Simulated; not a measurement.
We consider Li2ZrO3 (C2/c, No. 15), described by PBEsol (PAW).

Settings: plane-wave cutoff 500 eV, 10×10×8 k mesh (along the axes of the cell as run), gaussian smearing 0.02 eV, scalar-relativistic PAW data made under PBE.

Cell (relaxed at this level):

```
CELL_PARAMETERS angstrom
      2.66945    -4.50716     0.00105
      2.66945     4.50716     0.00105
     -1.99235     0.00000     4.98450
ATOMIC_POSITIONS crystal
  Li 0.74257 0.25743 0.25000
  Li 0.25743 0.74257 0.75000
  Li 0.42432 0.57568 0.25000
  Li 0.57568 0.42432 0.75000
  Zr 0.09117 0.90883 0.25000
  Zr 0.90883 0.09117 0.75000
  O  0.00000 0.50000 0.00000
  O  0.50000 0.00000 0.50000
  O  0.69302 0.84455 0.98880
  O  0.30698 0.15545 0.01120
  O  0.15545 0.30698 0.51120
  O  0.84455 0.69302 0.48880
```

Problem. Estimate the band gap that the calculation returns.

Solution. 
- band gap: 3.88 eV (on the SCF k mesh)

Spin–orbit coupling is not included.

Computed values are for the static lattice.

Cost on a shared machine: roughly 12 core-minutes.
